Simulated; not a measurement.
Pt3Ti: energy against volume

Pt3Ti (L1_2, Pm-3m, 15.386 Å³/atom at rest, cube axes along x, y and z) under an equal strain ε along all three axes. PBE in a plane-wave DFT program (PAW, default set), 420 eV, 15×15×15 Γ-centred mesh, Fermi-Dirac smearing 0.10 eV; ions are relaxed within the symmetry of each cell.

Here V stands for volume and E for E less E0.

```
volume (Å³/atom)  E less E0 (meV/atom)  pressure (GPa)
----------------  --------------------  --------------
14.570                           35.24           14.71
14.839                           15.22            9.34
15.111                            3.67            4.45
15.386                            0.00            0.00
15.665                            3.66           -4.03
15.947                           14.14           -7.69
16.232                           30.93          -10.99
16.813                               ?               ?
```

Fit E of the 7 rows that show it with the third-order Birch-Murnaghan form, a cubic in V^(-2/3). With u = V^(-2/3) - 0.162, the rows have u = 0.005633, 0.003601, 0.001608, -0.000347, -0.002272, -0.004161, -0.006014. Least squares gives E = 0.106 + 639.7·u + 976762·u² + 3014151·u³. Residuals (row less fit): -0.002, 0.004, -0.003, -0.002, 0.001, 0.001, -0.001; standard error 0.003 (degrees of freedom: 3). Its minimum lies at u = -0.000328, so V0 = (0.161672)^(-3/2) = 15.38. There d²E/du² = 1948000 and d³E/du³ = 1.808e7, so B0 = (4/9) × 15.38^(-7/3) × 1948000 × 0.160218 = 236 GPa (the last factor turns the table's units into GPa).

Q: What does the fit predict for E at V = 16.813, and how far is the calculated value from it?

A: u = -0.009629, so E = 0.106 + 639.7 × (-0.009629) + 976762 × (-0.009629)² + 3014151 × (-0.009629)³ = 81.818 meV/atom. The calculation gives 81.66 meV/atom, 0.158 meV/atom below the prediction (0.2 % of the range of E in the table). The row lies outside the fitted rows, so this is an extrapolation. The fitted rows scatter only by rounding.

In a metal these values are sensitive to mesh and smearing; energies are taken to zero smearing, stresses follow the free energy. Other structures, which can take over under pressure, weren't tried. Rows are the converged runs of the series near zero and its far end; series whose fitted rows scatter by over a few per cent of the range, as at a crossing or softening among them, aren't shown in this form.
